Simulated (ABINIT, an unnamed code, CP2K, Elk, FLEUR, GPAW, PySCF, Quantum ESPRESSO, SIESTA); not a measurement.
**AlN (F-43m, 2 atoms in the cell) computed with different codes at matched settings**

Self-consistent single point, at a second geometry (lattice scaled by 0.98). First geometry:

```yaml
crystal:
  lattice:
    - [0.00000, 2.18399, 2.18399]
    - [2.18399, 0.00000, 2.18399]
    - [2.18399, 2.18399, 0.00000]
  atoms:
    - { symbol: Al, position: [0.00000, 0.00000, 0.00000] }
    - { symbol: N, position: [0.75000, 0.75000, 0.75000] }
```

Shared settings, as the unnamed code writes them: kpoints.mp_grid.grid = 7 7 7; scf.occupations.method = fixed. Potentials and cutoffs stand in the table.

```csv
code,model,ΔF from the first geometry (meV/atom),gap on the mesh (eV),cutoff
FLEUR,"LDA (Perdew-Zunger), all-electron FLAPW (FLEUR), scalar-relativistic valence",14.4,3.590,Kmax 4.5 1/bohr
SIESTA,"LDA PW92, numerical atomic orbitals DZP, PseudoDojo LDA standard norm-conserving potentials (rewritten from UPF to PSML)",13.4,3.612,grid 350 Ry
PySCF,"LDA, Gaussian basis gth-dzvp-molopt-sr, GTH pseudopotentials gth-pade, FFT density fitting with multigrid",4.6,3.597,grid 150 Ha
ABINIT,"LDA (PW92), norm-conserving pseudopotentials (PseudoDojo nc-sr-04 LDA standard)",5.4,3.607,1143 eV
Elk,"LDA (PW92), all-electron FP-LAPW, Elk's shipped species files, default APW+lo basis",11.9,3.598,default
Quantum ESPRESSO,"LDA (PZ), GBRV 1.5 ultrasoft (LDA) pseudopotentials",14.6,3.560,40 Ry
GPAW,"LDA (Perdew-Wang 92), GPAW PAW datasets LDA (gpaw-data 1.0.1)",17.1,3.584,950 eV
unnamed code,"LDA (PW92), PAW files made with PBE",10.4,3.587,420 eV
CP2K,"LDA (Pade form), GPW, DZVP-MOLOPT-SR-GTH basis, GTH-PADE potentials (GTH_POTENTIALS)",5.0,3.596,grid 400 Ry
```

Gaps are read on the mesh. Zincblende AlN has an indirect gap from Γ to X, and this odd, Γ-centred mesh has no point at X, so the gaps in the table lie above the true LDA gap.

The spread over the programs that give each value: ΔF from the first geometry within 12.5 meV/atom; gap on the mesh within 0.052 eV.

SIESTA, PySCF and CP2K use small atom-centred bases, whose incompleteness enters pressures, forces and empty levels differently from a plane-wave cutoff. FLEUR and Elk treat all electrons, but the usual bases taken here (sphere radii, linearisation, local orbitals, empty states) were not tested for convergence, so the values are no reference for the others. The same LDA comes in different parametrisations, which differ slightly.

The starting cell comes from a database of computed structures (which also holds hypothetical and non-ambient phases and stackings), without a prior relaxation at this level. For this run, on top of that: lattice scaled by 0.98.

Keys are those of the unnamed code.
